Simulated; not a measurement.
Consider Li₂S in the anti-fluorite structure (space group Fm-3m, No. 225; a = 5.706 Å).

Structures relaxed with PBE (plane waves to 420 eV, PAW, no spin-orbit coupling).

Base:

Simulated powder pattern, Cu Kα1, λ = 1.54056 Å (kinematic, ideal powder, no thermal factors, no anomalous dispersion; the 10 strongest lines at most, above 2 %, up to 2θ = 90°):

```
2θ (°)  I/Imax (%)    hkl
------  ----------  -----
27.05          100  (111)
31.33           23  (200)
44.90           55  (220)
53.20           36  (311)
55.77          4.6  (222)
65.37          8.4  (400)
72.10           14  (331)
74.28          6.0  (420)
82.81           18  (422)
89.09           12  (511)
```

It is then changed as follows: an isotropic linear strain of +2.00 %, atoms relaxed at fixed cell.

Question: Predict the new powder pattern.

Answer: 
Simulated powder pattern, Cu Kα1, λ = 1.54056 Å (kinematic, ideal powder, no thermal factors, no anomalous dispersion; the 10 strongest lines at most, above 2 %, up to 2θ = 90°):

```json
[
 {"2θ (°)": "26.51", "d (Å)": "3.360", "I/Imax (%)": "100", "hkl": "(111)"},
 {"2θ (°)": "30.70", "d (Å)": "2.910", "I/Imax (%)": "24", "hkl": "(200)"},
 {"2θ (°)": "43.97", "d (Å)": "2.058", "I/Imax (%)": "56", "hkl": "(220)"},
 {"2θ (°)": "52.08", "d (Å)": "1.755", "I/Imax (%)": "37", "hkl": "(311)"},
 {"2θ (°)": "54.58", "d (Å)": "1.680", "I/Imax (%)": "4.7", "hkl": "(222)"},
 {"2θ (°)": "63.93", "d (Å)": "1.455", "I/Imax (%)": "8.5", "hkl": "(400)"},
 {"2θ (°)": "70.47", "d (Å)": "1.335", "I/Imax (%)": "14", "hkl": "(331)"},
 {"2θ (°)": "72.59", "d (Å)": "1.301", "I/Imax (%)": "6.0", "hkl": "(420)"},
 {"2θ (°)": "80.84", "d (Å)": "1.188", "I/Imax (%)": "18", "hkl": "(422)"},
 {"2θ (°)": "86.90", "d (Å)": "1.120", "I/Imax (%)": "12", "hkl": "(511)"}
]
```

The indices refer to the base's conventional cell; one index is shown for lines that coincide.

Whether these cells are dynamically stable was not tested.

The program is a quantum-chemistry and plane-wave code.
